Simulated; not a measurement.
Effect of Se → O on SnSe

The parent structure is SnSe in the GeS type structure (space group Pnma, No. 62; a = 11.5358 Å, b = 4.1209 Å, c = 4.5782 Å; layered, stacked along the Cartesian x axis).

Perturbation: O takes the place of Se on all its sites, then cell and atoms are relaxed.

Level of theory: DFT with r2SCAN+rVV10, PAW potentials and a 500 eV plane-wave cutoff, no SOC. Γ-centred 3×10×8 mesh, Fermi–Dirac width 0.05 eV, for the changed cell.

```tsv
quantity	base	changed	shift
volume per atom	27.20 Å³	19.29 Å³	-7.91 Å³
density	6.03 g/cm³	5.80 g/cm³	-0.235 g/cm³
space group	Pnma (No. 62)	Pnma (No. 62)	–
shortest interatomic distance	2.757 Å	2.113 Å	-0.6434 Å
band gap	0.89 eV	1.79 eV	+0.90 eV
gap character	indirect, k = (0, 0, 0.429) in the run's primitive reciprocal basis → Y–Γ (33 % along)	indirect, Γ → k = (0, 0.400, 0) in the run's primitive reciprocal basis	–
smallest direct gap	1.18 eV	2.38 eV	+1.20 eV
width of the top valence band	1.54 eV	1.64 eV	+0.10 eV
electron mass	1.1 mₑ along a, 0.16 mₑ along b, 0.18 mₑ along c (off the special points)	0.52 mₑ along a, 0.20 mₑ along b, 1.1 mₑ along c (off the special points)	–
valence-band top at Γ (three highest levels, from the VBM)	–	0.00, -1.67, -1.97 eV	–
```

Final structure:

```
SnO
1.0
   11.75228     0.00000     0.00000
    0.00000     3.31723     0.00000
    0.00000     0.00000     3.95877
Sn O
4 4
Cartesian
  7.49075   2.48792   3.19149
 10.13767   0.82931   1.21210
  4.26153   0.82931   0.76728
  1.61461   2.48792   2.74667
  3.55241   2.48792   3.59001
  2.32373   0.82931   1.61062
  8.19987   0.82931   0.36876
  9.42855   2.48792   2.34815
```

Cost of the whole job for the changed cell (relaxation, final SCF and bands): about 10 core-minutes (a rough figure).

Masses are band curvatures over ±0.01 Å⁻¹ around the edge. Stability against distortions was not tested. As relaxed here, SnO is a hypothetical phase, not in the database extracts checked. SnO changed shape or symmetry markedly on relaxing and may have left the parent's structure type.
